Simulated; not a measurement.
The parent structure is SnTe in the rock salt structure (space group Fm-3m, No. 225; a = 6.4093 Å). Axes: x, y, z lie along the cube axes.

Now apply this change: uniaxial stress, 2 GPa tension along x; all other stress components relax to zero.

Levels (PAW, earlier PAW set): PBE (420 eV, spin-orbit coupling left out); PBE+SOC (420 eV, noncollinear with spin-orbit coupling).

The geometry is relaxed with PBE.

| Property | Value |
|---|---|
| PBE lowest conduction level above the VBM at special points | N 0.08 eV; P 0.83 eV; G 0.97 eV; R 0.97 eV |
| PBE pressure | -0.66 GPa |
| PBE width of the top valence band | 3.35 eV |

Task: Predict the lowest conduction level above the VBM at special points, pressure and width of the top valence band from PBE+SOC.

Result: The lowest conduction level above the VBM at special points changes from N 0.08 eV; P 0.83 eV; G 0.97 eV; R 0.97 eV to N 0.07 eV; P 0.84 eV; G 0.99 eV; R 0.99 eV; the pressure is nearly the same (-0.66 GPa against -0.64 GPa); the width of the top valence band falls by 0.22 eV to 3.13 eV.

Single points use the geometry relaxed with PBE. The spin-orbit shifts are approximate. With Te present, leaving out spin-orbit coupling can change the band edges. The levels and masses belong to the bands next to the band gap. Load acts through the strain it causes; cell and atoms are relaxed under it. Beyond what the load breaks, stability against distortions was not tested. Labels are those of the standard path for the cell's own space group.
